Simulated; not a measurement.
Start from Rh in the fcc (Cu type) structure (space group Fm-3m, No. 225; a = 3.8322 Å; relaxed with 0.1 eV smearing). Axes: x, y, z lie along the cube axes.

(Cell as relaxed with PBE.)

Levels (PAW, earlier PAW set): PBE (420 eV, without spin-orbit coupling); r2SCAN (500 eV, no spin-orbit coupling).

Each level relaxes its own structure.

```tsv
base	PBE	r2SCAN
volume per atom	14.07 Å³	13.74 Å³
lattice parameter a	3.832 Å	3.802 Å
band gap	zero	zero
```

It is then changed as follows: tensile biaxial strain of 1.29 % in the plane normal to [001], as in epitaxy on a mismatched substrate; the out-of-plane cell vector and the atoms relax.

| quantity | PBE | r2SCAN |
|---|---|---|
| pressure (mean of the normal stresses, compression positive) | -3.4 GPa | -3.7 GPa |
| volume per atom | 14.27 Å³ | 13.93 Å³ |
| energy relative to the base (free energy F) | +5.9 meV/atom | +6.3 meV/atom |

PBE's pressure lies 0.3 GPa above r2SCAN's; PBE's volume per atom lies 0.34 Å³ above r2SCAN's (2.4 %); PBE's energy relative to the base lies 0.4 meV/atom below r2SCAN's. Neither level is exact; r2SCAN is the comparison here, not a measurement.

No phonon test of stability was made. All final runs are without spin polarisation.
